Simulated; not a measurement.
Here is the system:

```
CoSi
1.0
    4.43111     0.00000     0.00000
    0.00000     4.43111     0.00000
    0.00000     0.00000     4.54588
Co Si
4 4
Cartesian
  0.63944   0.63528   0.65166
  2.85499   1.58027   3.89422
  3.79168   2.85084   1.62128
  1.57612   3.79583   2.92460
  3.73690   3.73800   3.82531
  1.52134   2.90867   0.72057
  0.69422   1.52245   2.99351
  2.90977   0.69311   1.55237
```

No spin polarisation.

All numbers come from PBE/PAW, without spin-orbit coupling, earlier PAW set. Γ-centred 11×11×11 mesh, Fermi–Dirac width 0.05 eV.

Q: Predict the band gap.

A: Zero.

Q: What pressure (mean of the normal stresses, compression positive) does the calculation give?

A: -5.1 GPa.

Q: Predict the space group.

A: P2_12_12_1 (No. 19).

The cells carry an imposed strain or load. Whether these cells are dynamically stable was not tested. The final runs are not spin-polarised. The cell was made from CoSi (space group P2_13, No. 198; non-magnetic) by this change: uniaxial strain ε_zz = +2.59 %. The zero or small gap of CoSi can change with the level of theory.
